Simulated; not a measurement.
**Pressure series in TiS2**

Start from TiS₂ in the CdI2 type structure (space group P-3m1, No. 164; layered, stacked along the Cartesian z axis).

```xyz
3
Lattice="3.4100 0.0000 0.0000 -1.7050 2.9531 0.0000 0.0000 0.0000 5.7407" Properties=species:S:1:pos:R:3 pbc="T T T"
Ti     0.0000     0.0000     0.0000
S      0.0000     1.9688     1.4060
S      1.7050     0.9844     4.3347
```

Cell and atoms are relaxed at each pressure.

Computed with r2SCAN+rVV10, no SOC.

```json
[
 {"case": "base", "band gap": "0.13 eV", "lattice parameter a": "3.410 Å", "c/a ratio": "1.684"},
 {"case": "pressure −1 GPa", "band gap": "0.19 eV", "lattice parameter a": "3.425 Å", "c/a ratio": "1.725"},
 {"case": "pressure 1.8 GPa", "band gap": "zero", "lattice parameter a": "3.386 Å", "c/a ratio": "1.644"},
 {"case": "pressure 4.2 GPa", "band gap": "zero", "lattice parameter a": "3.357 Å", "c/a ratio": "1.616"},
 {"case": "pressure 9 GPa", "band gap": "zero", "lattice parameter a": "3.305 Å", "c/a ratio": "1.593"},
 {"case": "pressure 18 GPa", "band gap": "zero", "lattice parameter a": "3.223 Å", "c/a ratio": "1.582"},
 {"case": "pressure 30 GPa", "band gap": "zero", "lattice parameter a": "3.131 Å", "c/a ratio": "1.588"},
 {"case": "pressure 45 GPa", "band gap": "zero", "lattice parameter a": "3.035 Å", "c/a ratio": "1.606"},
 {"case": "pressure 60 GPa", "band gap": "zero", "lattice parameter a": "2.956 Å", "c/a ratio": "1.628"}
]
```

Load acts through the strain it causes; cell and atoms are relaxed under it. No phonon test of stability was made. No other phases were tried under pressure. All final runs are without spin polarisation. Gaps under 0.05 eV, about the width of the smearing, are given as zero. A zero or small gap of TiS2 can be the functional's error rather than a property of the material.
